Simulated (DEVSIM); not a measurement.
Structure: Pd/ZrO2/SiO2/n-Si capacitor, at 300 K.

| layer (left to right) | material | thickness (nm) | Nd (cm⁻³) |
|---|---|---|---|
| 1 | ZrO2 | 3.00 | - |
| 2 | SiO2 | 0.540 | - |
| 3 | Si | 12000 | 2.3e15 |

Metal gate on the left, work function 5.2 eV. Fixed charge at the semiconductor interface 0 cm⁻² (in units of +e); no interface traps.

Constants are typed, rounded textbook-type inputs, not results; the design itself was drawn at random and stands for no fabricated device. Values at 300 K.

| parameter | ZrO2 | SiO2 | Si |
|---|---|---|---|
| gap (eV) | 5.7 | 9 | 1.124 |
| affinity (eV) | 2.6 | 0.9 | 4.05 |
| permittivity | 25 | 3.9 | 11.7 |
| Nc (cm⁻³) | - | - | 2.86e19 |
| Nv (cm⁻³) | - | - | 3.1e19 |

DEVSIM, 1D Poisson equation in equilibrium, Boltzmann statistics, complete ionisation; no quantum confinement or tunnelling. Metal contacts follow the ideal Schottky-Mott rule: no Fermi-level pinning, no interface dipoles.

Question: Tabulate band edges, carrier densities and field at 0.5 V on the gate.

Answer: Energies count from the Fermi level of the right contact; mesh points crowd at the junctions.

```csv
x (μm),Ec (eV),Ev (eV),n (cm⁻³),p (cm⁻³),field (V/cm)
0.000,2.100,-3.600,< 1e2,< 1e2,-7600
0.001135,2.099,-3.601,< 1e2,< 1e2,-7600
0.002350,2.098,-3.602,< 1e2,< 1e2,-7600
0.003242,3.796,-5.204,< 1e2,< 1e2,-49000
0.004589,0.643,-0.481,4.5e8,2.6e11,-16000
0.007713,0.638,-0.486,5.4e8,2.1e11,-16000
0.01525,0.626,-0.498,8.7e8,1.3e11,-16000
0.04454,0.581,-0.543,5.0e9,2.3e10,-15000
0.1042,0.499,-0.625,1.2e11,9.7e8,-13000
0.2481,0.352,-0.772,3.5e13,3300000,-7700
0.5954,0.247,-0.877,2.0e15,58000,-410
1.945,0.244,-0.880,2.3e15,51000,≈ 0
4.691,0.244,-0.880,2.3e15,51000,≈ 0
8.744,0.244,-0.880,2.3e15,51000,≈ 0
11.01,0.244,-0.880,2.3e15,51000,≈ 0
11.59,0.244,-0.880,2.3e15,51000,≈ 0
11.83,0.244,-0.880,2.3e15,51000,≈ 0
11.93,0.244,-0.880,2.3e15,51000,≈ 0
11.98,0.244,-0.880,2.3e15,51000,≈ 0
12.00,0.244,-0.880,2.3e15,51000,≈ 0
12.00,0.244,-0.880,2.3e15,51000,≈ 0
12.00,0.244,-0.880,2.3e15,51000,≈ 0
```
